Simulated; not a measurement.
A geometry from early in the relaxation of a constructed model of the (100) surface of rock-salt TiC, a layer of Cu, one atom over each Ti (bottom of the slab: a bare face, its two planes held).

```
CELL_PARAMETERS angstrom
      3.06391     0.00000     0.00000
      0.00000     3.06391     0.00000
      0.00000     0.00000    30.00000
ATOMIC_POSITIONS crystal
  C  0.00000 0.00000 0.26879
  Ti 0.50000 0.50000 0.26879
  C  0.50000 0.50000 0.34101
  Ti 0.00000 0.00000 0.34101
  C  0.00000 0.00000 0.41322
  Ti 0.50000 0.50000 0.41322
  C  0.50000 0.50000 0.48544
  Ti 0.00000 0.00000 0.48544
  C  0.00000 0.00000 0.55766
  Ti 0.50000 0.50000 0.55766
  C  0.50000 0.50000 0.62988
  Ti 0.00000 0.00000 0.62988
  Cu 0.00000 0.00000 0.73121
```

Slab: 13 atoms, 13.9 Å thick at the start with caps and adatoms (thin: gaps and levels are the slab's own); k 12x12x1, smearing 0.1 eV, dipole-corrected; one frame; held to the start's symmetry, so lower structures may exist; no spin, no spin-orbit, no U.

### Question
Which of the free atoms feel forces over three tenths of the largest in PBE, and what are they? Held atoms (counted from 1): 1, 2, 3, 4.

### Answer


```
atom  Fx (eV/Å)    Fy     Fz
----  ---------  ----  -----
Ti12       0.00  0.00  -0.75
C11        0.00  0.00   0.62
C9         0.00  0.00   0.48
```
